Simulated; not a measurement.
Consider the formation energy of BaP3 (C2/m) from the elements. Reaction: 3 P (black phosphorus) + Ba (bcc) → BaP3 (C2/m). A negative value means that the right-hand side lies lower. The value is per atom of the solid.

BaP3 (C2/m), 8 atoms in the cell; this is a cell from a database of computed structures that this text hasn't matched to a measured one, k-point mesh 8×6×6 on the run's own vectors.
```xyz
8
Lattice="-1.8200 0.0000 4.3631 -5.7693 3.8025 0.0394 -5.7693 -3.8025 0.0394" Properties=species:S:1:pos:R:3 pbc="T T T"
Ba    -3.2343     0.0000     3.0031
Ba   -10.1243     0.0000     1.4388
P     -6.4783     0.0000     4.3422
P     -6.8803     0.0000     0.0997
P     -7.2818     1.7860     1.3018
P     -6.0767    -1.7860     3.1401
P     -6.0767     1.7860     3.1401
P     -7.2818    -1.7860     1.3018
```

P (black phosphorus, Cmce), 4 atoms in the cell, k-point mesh 10×8×10 on the run's own vectors. Conventional cell: a = 3.3227 Å, b = 10.1944 Å, c = 4.1607 Å, α = β = γ = 90.00°.

Ba (bcc, Im-3m), 1 atom in the cell, k-point mesh 18×18×18 on the run's own vectors. Conventional cell: a = b = c = 4.922 Å, α = β = γ = 90.00°.

All numbers come from an electronic-structure code, plane waves with PAW, the program's default PAW set, cutoff 500 eV. The structures are at rest with PBE+D3(BJ); other levels are single points on them. Neutral cells; Fermi-Dirac smearing of at most 0.10 eV in the solids, energies taken to zero width. The lattices are those relaxed with PBE+D3(BJ), so at other levels the solids can be strained. A dispersion term (D3(BJ), or D4 for r2SCAN) was computed beside these levels and is taken off wherever the name lacks it. No zero-point or thermal terms. No structure search was made; lower ones may exist. Spin-orbit coupling is left out.

Q: What value does r2SCAN give?

A: -0.86 eV/atom, for 3 P (black phosphorus) + Ba (bcc) → BaP3 (C2/m).
